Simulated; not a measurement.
A relaxed cell of amorphous Ge$_{10}$Te$_{40}$ (6.42 g/cm³) is scaled in volume and its atoms relax again. The numbers are results of PBE-D3(BJ), scalar-relativistic without spin-orbit coupling, PAW (unnamed code default set, large-core Te) (plane waves to 420 eV), not measurements. Sampling: one k-point at (1/4, 1/4, 1/4); Fermi-Dirac width 0.05 eV; no spin polarisation.

It comes from a melt-quench run on a machine-learned potential (CHGNet), relaxed afterwards by DFT. The hot cell started wider than the set density and was brought back towards it in steps. It is the lowest in DFT energy of 4 quenches. It is a model cell: composition and starting density were chosen by hand, and all elements were melted together. The geometry includes D3(BJ) dispersion. Its density started from a set value of 5.66 and ended at 6.42 g/cm³. The simulated quench (nominally 21 K/ps over its main leg) is rapid and tends to freeze in more defects than a deposited or slowly cooled glass has. One small periodic cell is one sample of the glass; other quenches scatter about these values. Volume and shape were free in the relaxation. On the one k-point the unscaled cell's stress components stay below 0.04 GPa, and the pressures after scaling hold for that same sampling. On a 2×2×2 Γ-centred mesh force components of up to 0.32 eV/Å stay, since the relaxation ran on one k-point at (1/4, 1/4, 1/4).

Bonds are counted up to Ge-Ge 2.85 Å, Ge-Te 3.12 Å, Te-Te 3.28 Å.

Unscaled, the mean coordination (metal atoms count anions alone where O, N, F or Cl are present) is Ge 3.80, Te 3.55.

### Question
Give density, energy change, pressure and coordination after each scaling.

### Answer

| volume change | density (g/cm3) | energy change (meV/atom) | pressure (GPa) | coordination Ge | coordination Te |
|---|---|---|---|---|---|
| -3 % | 6.62 | +3 | 0.9 | 3.90 | 3.62 |
| +3 % | 6.23 | +2 | -0.6 | 3.60 | 3.50 |
